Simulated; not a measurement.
Consider GeS in the GeS type structure (space group Pnma, No. 62; a = 10.661 Å, b = 3.681 Å, c = 4.356 Å; layered, stacked along the Cartesian x axis).

The values are results of DFT with PBE-D3(BJ), PAW potentials and a 420 eV plane-wave cutoff, no spin-orbit coupling, not measurements.

Before the change:

```
Property                         Value
-----------------------------  -------
Shortest interatomic distance  2.462 Å
```

One thing is altered: the layers are restacked (one layer a cell, next layer shifted by [1/2, 0], start Cmc2_1; a/√3 is a third of the long diagonal of a hexagonal layer's cell, and shifts in brackets are in units of the in-plane vectors) and relaxed.

Starting cell:

```yaml
crystal:
  lattice:
    - [-3.68123, 0.00000, 0.00000]
    - [0.00000, -4.35573, 0.00000]
    - [1.84061, 0.00000, 5.33046]
  atoms:
    - { symbol: Ge, position: [0.25000, 0.13494, 0.00000] }
    - { symbol: S, position: [0.77612, 0.50498, 0.05224] }
    - { symbol: S, position: [0.47477, 0.00498, 0.44953] }
    - { symbol: Ge, position: [0.00089, 0.63494, 0.50178] }
```

**Question.** Estimate the effect on the gap character.

**Answer.** The gap character (in this cell's own zone, which can be folded) comes out as direct at Y.

**Question.** Estimate the effect on the energy relative to the base.

**Answer.** The energy rises by 9 meV/atom.

**Question.** What does the calculation give for the shortest interatomic distance after the change?

**Answer.** The shortest interatomic distance drops by 0.021 Å to 2.441 Å.

Whether these cells are dynamically stable was not tested. The D3 term's C6 switches between coordination references near this geometry, which can add small steps to energies. Labels are those of the standard path for the cell's own space group.
